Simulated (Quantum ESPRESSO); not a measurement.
# Quantum ESPRESSO run on Ba3BiP (Pm-3m, 5 atoms in the cell): self-consistent single point

Method of the run: LDA (PW92), PseudoDojo standard norm-conserving (LDA) pseudopotentials (plane waves; Quantum ESPRESSO 7.5).

The input file:

```fortran
&CONTROL
    calculation = 'scf'
    prefix = 'ba3bip'
    outdir = './tmp'
    pseudo_dir = './'
    verbosity = 'high'
    tprnfor = .true.
    tstress = .true.
/
&SYSTEM
    ibrav = 0
    celldm(1) = 11.6076049260
    nat = 5
    ntyp = 3
    ecutwfc = 70
    occupations = 'smearing'
    smearing = 'cold'
    degauss = 0.0036749
/
&ELECTRONS
    conv_thr = 1.0d-10
/
ATOMIC_SPECIES
Ba   137.3270  Ba.upf
Bi   208.9804  Bi.upf
P     30.9738  P.upf
CELL_PARAMETERS {alat}
   1.0000000000     0.0000000000     0.0000000000
   0.0000000000     1.0000000000     0.0000000000
   0.0000000000     0.0000000000     1.0000000000
ATOMIC_POSITIONS {crystal}
Ba    0.0000000000    0.5000000000    0.5000000000
Ba    0.5000000000    0.0000000000    0.5000000000
Ba    0.5000000000    0.5000000000    0.0000000000
Bi    0.0000000000    0.0000000000    0.0000000000
P     0.5000000000    0.5000000000    0.5000000000
K_POINTS {automatic}
5 5 5  0 0 0
```

Log, with long lists cut:

```
     Message from routine setup:
     using ibrav=0 with symmetry is DISCOURAGED, use correct ibrav instead
     G-vector sticks info
     --------------------
     sticks:   dense  smooth     PW     G-vecs:    dense   smooth      PW
     Sum        2997    2997    821               123905   123905   17557

     bravais-lattice index     =            0
     lattice parameter (alat)  =      11.6076  a.u.
     unit-cell volume          =    1563.9680 (a.u.)^3
     number of atoms/cell      =            5
     number of atomic types    =            3
     number of electrons       =        50.00
     number of Kohn-Sham states=           30
     kinetic-energy cutoff     =      70.0000  Ry
     charge density cutoff     =     280.0000  Ry
     scf convergence threshold =      1.0E-10
     mixing beta               =       0.7000
     number of iterations used =            8  plain     mixing
     Exchange-correlation= SLA  PW   NOGX NOGC
                           (   1   4   0   0   0   0   0)

     crystal axes: (cart. coord. in units of alat)
               a(1) = (   1.000000   0.000000   0.000000 )
               a(2) = (   0.000000   1.000000   0.000000 )
               a(3) = (   0.000000   0.000000   1.000000 )

     reciprocal axes: (cart. coord. in units 2 pi/alat)
               b(1) = (  1.000000  0.000000  0.000000 )
               b(2) = (  0.000000  1.000000  0.000000 )
               b(3) = (  0.000000  0.000000  1.000000 )

     ./Ba.upf
     Pseudo is Norm-conserving + core correction, Zval = 10.0
     Using radial grid of 1916 points,  8 beta functions with:

     ./Bi.upf
     Pseudo is Norm-conserving + core correction, Zval = 15.0
     Using radial grid of 1456 points,  8 beta functions with:

     ./P.upf
     Pseudo is Norm-conserving + core correction, Zval =  5.0
     Using radial grid of 1298 points,  6 beta functions with:

     atomic species   valence    mass     pseudopotential
     Ba               10.00   137.32700     Ba( 1.00)
     Bi               15.00   208.98040     Bi( 1.00)
     P                 5.00    30.97380     P ( 1.00)

     48 Sym. Ops., with inversion, found

   Cartesian axes

     site n.     atom                  positions (alat units)
         1        Ba     tau(   1) = (   0.0000000   0.5000000   0.5000000  )
         2        Ba     tau(   2) = (   0.5000000   0.0000000   0.5000000  )
         3        Ba     tau(   3) = (   0.5000000   0.5000000   0.0000000  )
         4        Bi     tau(   4) = (   0.0000000   0.0000000   0.0000000  )
         5        P      tau(   5) = (   0.5000000   0.5000000   0.5000000  )

   Crystallographic axes

     site n.     atom                  positions (cryst. coord.)
         1        Ba     tau(   1) = (  0.0000000  0.5000000  0.5000000  )
         2        Ba     tau(   2) = (  0.5000000  0.0000000  0.5000000  )
         3        Ba     tau(   3) = (  0.5000000  0.5000000  0.0000000  )
         4        Bi     tau(   4) = (  0.0000000  0.0000000  0.0000000  )
         5        P      tau(   5) = (  0.5000000  0.5000000  0.5000000  )

     number of k points=    10  Marzari-Vanderbilt smearing, width (Ry)=  0.0037
                       cart. coord. in units 2pi/alat
        k(    1) = (   0.0000000   0.0000000   0.0000000), wk =   0.0160000
        k(    2) = (   0.0000000   0.0000000   0.2000000), wk =   0.0960000
        k(    3) = (   0.0000000   0.0000000   0.4000000), wk =   0.0960000
   [... 7 lines left out ...]

     Dense  grid:   123905 G-vectors     FFT dimensions: (  64,  64,  64)

     Initial potential from superposition of free atoms

     starting charge      49.9567, renormalised to      50.0000

     Self-consistent Calculation

     iteration #  1     ecut=    70.00 Ry     beta= 0.70
     Davidson diagonalization with overlap

---- Real-time Memory Report at c_bands before calling an iterative solver
           202 MiB given to the printing process from OS
           172 MiB allocation reported by mallinfo(arena+hblkhd)
------------------
     ethr =  1.00E-02,  avg # of iterations =  6.7

     WARNING: integrated charge=    50.00144329, expected=    50.00000000

     total energy              =    -345.72158009 Ry
     estimated scf accuracy    <       0.57580215 Ry

     iteration #  2     ecut=    70.00 Ry     beta= 0.70
     Davidson diagonalization with overlap

---- Real-time Memory Report at c_bands before calling an iterative solver
           234 MiB given to the printing process from OS
           210 MiB allocation reported by mallinfo(arena+hblkhd)
------------------
     ethr =  1.15E-03,  avg # of iterations =  5.5

     WARNING: integrated charge=    50.00102354, expected=    50.00000000

     total energy              =    -345.77583783 Ry
     estimated scf accuracy    <       1.12213177 Ry

     iteration #  3     ecut=    70.00 Ry     beta= 0.70
     Davidson diagonalization with overlap

---- Real-time Memory Report at c_bands before calling an iterative solver
           238 MiB given to the printing process from OS
           214 MiB allocation reported by mallinfo(arena+hblkhd)
------------------
     ethr =  1.15E-03,  avg # of iterations =  3.4

     WARNING: integrated charge=    50.00067327, expected=    50.00000000

     total energy              =    -346.02746802 Ry
     estimated scf accuracy    <       0.02851522 Ry

   [... 6 blocks of this kind left out ...]

     iteration # 10     ecut=    70.00 Ry     beta= 0.70
     Davidson diagonalization with overlap

---- Real-time Memory Report at c_bands before calling an iterative solver
           266 MiB given to the printing process from OS
           240 MiB allocation reported by mallinfo(arena+hblkhd)
------------------
     ethr =  6.08E-11,  avg # of iterations =  6.2

     total energy              =    -346.03132904 Ry
     estimated scf accuracy    <          8.6E-10 Ry

     iteration # 11     ecut=    70.00 Ry     beta= 0.70
     Davidson diagonalization with overlap

---- Real-time Memory Report at c_bands before calling an iterative solver
           266 MiB given to the printing process from OS
           240 MiB allocation reported by mallinfo(arena+hblkhd)
------------------
     ethr =  1.71E-12,  avg # of iterations =  7.5

     End of self-consistent calculation

          k = 0.0000 0.0000 0.0000 ( 15515 PWs)   bands (ev):

   -22.1422 -22.0790 -22.0790 -15.4070 -15.4070 -15.4070 -15.4055 -15.4055
    -7.5169  -7.5169  -7.5169  -7.2446  -7.2446  -7.2446  -7.0717  -7.0717
    -7.0717  -3.3963  -2.9391   5.5514   5.5514   5.5514   5.9792   6.0763
     6.0763   6.0763   6.5493   6.5493   6.6665   6.6665

     occupation numbers
     1.0000   1.0000   1.0000   1.0000   1.0000   1.0000   1.0000   1.0000
     1.0000   1.0000   1.0000   1.0000   1.0000   1.0000   1.0000   1.0000
     1.0000   1.0000   1.0000   1.0000   1.0000   1.0000   1.0198   0.6601
     0.6601   0.6601   0.0000   0.0000   0.0000   0.0000

          k = 0.0000 0.0000 0.2000 ( 15479 PWs)   bands (ev):

   -22.1368 -22.0842 -22.0790 -15.4070 -15.4070 -15.4070 -15.4055 -15.4054
    -7.4991  -7.4936  -7.4936  -7.2528  -7.2528  -7.2475  -7.1469  -7.0887
    -7.0887  -3.3706  -2.7679   4.9363   5.1086   5.4950   5.4950   5.7417
     5.7417   6.5511   6.7405   6.7885   7.2564   7.2564

     occupation numbers
     1.0000   1.0000   1.0000   1.0000   1.0000   1.0000   1.0000   1.0000
     1.0000   1.0000   1.0000   1.0000   1.0000   1.0000   1.0000   1.0000
     1.0000   1.0000   1.0000   1.0000   1.0000   1.0000   1.0000   1.0000
     1.0000   0.0000   0.0000   0.0000   0.0000   0.0000

   [... 8 blocks of this kind left out ...]

     the Fermi energy is     6.0939 ev

!    total energy              =    -346.03132904 Ry
     estimated scf accuracy    <          3.2E-11 Ry
     smearing contrib. (-TS)   =      -0.00001899 Ry
     internal energy E=F+TS    =    -346.03131006 Ry

     The total energy is F=E-TS. E is the sum of the following terms:
     one-electron contribution =    -109.00325375 Ry
     hartree contribution      =      71.14187169 Ry
     xc contribution           =     -85.61187105 Ry
     ewald contribution        =    -222.55805694 Ry

     convergence has been achieved in  11 iterations

     Forces acting on atoms (cartesian axes, Ry/au):

     atom    1 type  1   force =     0.00000000    0.00000000    0.00000000
   [... zero for the other atoms too ...]

     Total force =     0.000000     Total SCF correction =     0.000000

          total   stress  (Ry/bohr**3)                   (kbar)     P=      -23.98
  -0.00016301   0.00000000   0.00000000          -23.98        0.00        0.00
   0.00000000  -0.00016301   0.00000000            0.00      -23.98        0.00
   0.00000000   0.00000000  -0.00016301            0.00        0.00      -23.98

   JOB DONE.
```

The run converged in 11 iterations.

The starting cell comes from a database of computed structures (which also holds hypothetical and non-ambient phases and stackings), without a prior relaxation at this level. The run gives no clean gap (levels at the Fermi energy touch, overlap or are partly filled at this smearing), which alone does not show that the compound is a metal.

Cost on one core of a shared machine: roughly 2 min.
